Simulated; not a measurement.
Surface: Si(111) 1x1 surface, 6 top atoms, 3 bilayers, bottom bilayer H-capped and fixed, every top atom capped by H; cell 11.5 x 6.6 Å; two neighbouring H replaced by OH; about 7 Å thick over the host's atoms, 18 atoms held. Calculation: PBE-D3(BJ) (plane waves to 420 eV, PAW). Sampling: 1x2x1 k points. The slab states were run without spin polarisation. Results hold for this slab, coverage and mesh. Electronic energies at 0 K: ends relaxed, saddle points by climbing-image NEB or a search from the band's top, no zero-point energy. The ends were relaxed from one prepared geometry each.

Consider this step: TMB exchanges a ligand with a surface O-H group and alkane forms.

Top of the path, atoms near the reaction:

```
atom    x (Å)  y (Å)   z (Å)
------  -----  -----  ------
Si(16)  5.737  3.366   9.545
O(46)   5.571  3.563  11.192
H(47)   4.788  3.195  12.040
B(a0)   6.098  3.368  12.746
C(a1)   4.505  2.876  13.371
H(a2)   4.114  1.879  13.123
H(a3)   4.923  2.802  14.384
H(a4)   3.684  3.605  13.421
C(a5)   6.493  4.802  13.307
H(a6)   6.715  4.771  14.385
H(a7)   7.403  5.166  12.806
H(a8)   5.711  5.559  13.149
C(a9)   7.116  2.158  12.865
H(a10)  7.438  2.011  13.907
H(a11)  6.706  1.200  12.516
H(a12)  8.026  2.360  12.280
```

A partial Hessian moves only the atoms 46, 47, a0, a1, a2, a3, a4, a5; the rest stay at rest.

Q: What modes does it give at the top, and is this a first-order saddle within these atoms?

A: 1158i, 135, 167, 186, 248, 285, 457, 622, 642, 732, 778, 808, 888, 977, 1056, 1063, 1165, 1244, 1414, 1423, 1853, 2968, 3050, 3057 cm^-1. One clearly imaginary mode, so it is.

Q: At the start the same atoms give 114, 140, 159, 196, 201, 392, 410, 452, 627, 666, 797, 887, 940, 1005, 1018, 1119, 1190, 1277, 1406, 1426, 2935, 2994, 3023, 3608 cm^-1. What is the zero-point correction to the barrier, and the harmonic (Vineyard) prefactor?

A: Zero-point correction -0.11 eV, half the sum of the real modes at the top less that at the start, which turns the barrier of 0.87 eV into 0.76 eV. Prefactor about 6e+12 per second, the product of the start's frequencies over that of the top's real ones, within this small set of atoms; it goes with the uncorrected barrier, not with the corrected one.

Here TMB is trimethylboron.
